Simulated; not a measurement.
# Thickness series in HfS2

Start from HfS2 in the CdI2 type structure (space group P-3m1, No. 164; a = 3.606 Å, c = 5.768 Å; layered, stacked along the Cartesian z axis).

Free-standing slabs (3 atom(s) a layer) normal to the stacking axis with 15 Å of vacuum; in-plane cell relaxed.

Computed with PBE-D3(BJ)/PAW, scalar-relativistic without spin-orbit coupling.

Notes on the quantities. excess energy per area of both faces: slab less bulk energy over the cell's area: twice a surface energy.

```json
[
 {"case": "base", "smallest direct gap": "1.81 eV", "excess energy per area of both faces": "–", "band gap": "0.85 eV"},
 {"case": "1 layer", "smallest direct gap": "2.06 eV", "excess energy per area of both faces": "0.39 J/m²", "band gap": "1.21 eV"},
 {"case": "2 layers", "smallest direct gap": "2.00 eV", "excess energy per area of both faces": "0.41 J/m²", "band gap": "1.13 eV"},
 {"case": "3 layers", "smallest direct gap": "?", "excess energy per area of both faces": "?", "band gap": "?"}
]
```

What belongs in the blanks?


- 3 layers, smallest direct gap: 1.91 eV
- 3 layers, excess energy per area of both faces: 0.42 J/m²
- 3 layers, band gap: 1.09 eV

Slab and bulk use different k-meshes, which limits the precision of the excess energy. With Hf present, leaving out spin-orbit coupling can change the band edges. No phonon test of stability was made.
